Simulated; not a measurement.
A self-consistent single point of Na3BrO (P1, 5 atoms in the cell) with the unnamed code.

Method of the run: PBEsol with spin-orbit coupling, PAW files made with PBE (plane waves; the unnamed code).

```
Na3BrO
1.0
    4.53313     0.00000     0.00000
    0.00000     4.53313     0.00000
    0.00000     0.00000     4.53313
Na Br O
3 1 1
Direct
  0.99079   0.51104   0.48914
  0.50130   0.00436   0.49503
  0.52170   0.49420   0.98213
  0.98300   0.98813   0.99949
  0.50320   0.50228   0.53421
```

Reference input (self-consistent single point, DFT, PBEsol, plane waves, PAW files made with PBE): basis.ecutwfc = 420 eV; kpoints.mp_grid.grid = 4 4 4; hamiltonian.xc = pbesol; hamiltonian.pseudopotentials = {kind: paw} (an earlier, softer set of the program's PAW files); scf.occupations.method = fermi_dirac; scf.occupations.width = 0.05 eV. This run's input differs from it in these lines:

Unnamed-code input:
```diff
@@ -20,3 +20,6 @@
     paw: { folder: ./paw }
-    kind: paw
+    kind: paw_fr
+magnetization:
+  noncollinear: true
+  spin_orbit: true
 scf:
```

Output, abridged:

```
SCF iter   1: F=—  HF=-7732.086167 eV  |F-HF|=—  |Δ(HF+E_count)|=         —  Δρ=7.59e-2  dr2=5.77e0  dr2_m=0.00e0 (ungated)  ethr=3.10e-3  |M|=0.00e0 ∫|m|=0.00e0 μB  |m|>n=0.0e0 m-floor=0.0e0 τ_xc=0.0e0  β_m=0.30  ⟨swp⟩=9.9  Hψ=9308  notcnv=0  defer=10
all-band conjugate gradients solve this SCF's bands
preconditioner: auto → Resta (q_TF=auto, 2.370 Å⁻¹)
   [... lines left out ...]
SCF iter   8: F=—  HF=-7729.550585 eV  |F-HF|=—  |Δ(HF+E_count)|=   9.68e-5  Δρ=3.12e-5  dr2=8.12e-7  dr2_m=0.00e0 (ungated)  ethr=4.58e-8  |M|=0.00e0 ∫|m|=0.00e0 μB  |m|>n=0.0e0 m-floor=0.0e0 τ_xc=0.0e0  β_m=0.92  ⟨swp⟩=2.0  Hψ=2228  notcnv=0  defer=148
SCF iter   9: F=-7729.550587 eV  HF=-7729.550587 eV  |F-HF|=1.17e-8  |Δ(HF+E_count)|=   1.48e-6  Δρ=3.38e-6  dr2=7.94e-9  dr2_m=0.00e0 (ungated)  ethr=2.50e-10  |M|=0.00e0 ∫|m|=0.00e0 μB  |m|>n=0.0e0 m-floor=0.0e0 τ_xc=0.0e0  ⟨swp⟩=11.9  Hψ=9188  notcnv=0
SCF 1 converged in 9 iterations: F = -7729.550587 eV  dr2 = 7.94e-9
Magnetization: |M| = 0.0000 μB,  M = (+0.0000, +0.0000, +0.0000) μB
Absolute magnetization: 0.0000 μB (∫|m|)
  site 0: m = (+0.0000, +0.0000, +0.0000) μB, |m| = 0.0000 μB  (R = 0.92 Å)
  site 1: m = (+0.0000, +0.0000, +0.0000) μB, |m| = 0.0000 μB  (R = 0.93 Å)
  site 2: m = (+0.0000, +0.0000, +0.0000) μB, |m| = 0.0000 μB  (R = 0.84 Å)
  site 3: m = (+0.0000, +0.0000, +0.0000) μB, |m| = 0.0000 μB  (R = 1.26 Å)
  site 4: m = (+0.0000, +0.0000, +0.0000) μB, |m| = 0.0000 μB  (R = 0.84 Å)
Free energy (F): -7729.550587 eV
Internal energy: -7729.550587 eV  (E = F + TS)
E sigma→0 (E₀):  -7729.550587 eV
Fermi energy:    4.541553 eV
--- Forces (eV/Å), atoms counted from 1 ---
  atom   1  Na     0.37423696    -0.04387420     0.07806721
   [... lines left out ...]
  atom   5  O     -0.26970488    -0.00349246    -1.49746981
--- Stress (GPa, compression-positive) ---
        0.303236       0.078900       0.096132
        0.078900       0.246688      -0.061531
        0.096132      -0.061531       2.878062
  P = ⅓ Tr σ = 1.1427 GPa (11.427 kbar)
  The stress holds the Pulay correction. Without it, at fixed plane waves, as pw.x and ABINIT print it: P = 1.0563 GPa
```

The run converged in 9 iterations. Against the reference run the pressure stays at 1.14 GPa, the largest force stays at 1.522 eV/Å and the gap on the mesh hardly changes (1.917 to 1.908 eV).

The starting cell comes from a database of computed structures (which also holds hypothetical and non-ambient phases and stackings), without a prior relaxation at this level. Its atoms were displaced at random from the sites of space group no. 221. Forces in this geometry exceed 1 eV/Å. The unnamed code's pressure includes its estimate of the finite-basis (Pulay) stress.

Cost on one core of a shared machine: roughly 50 s.
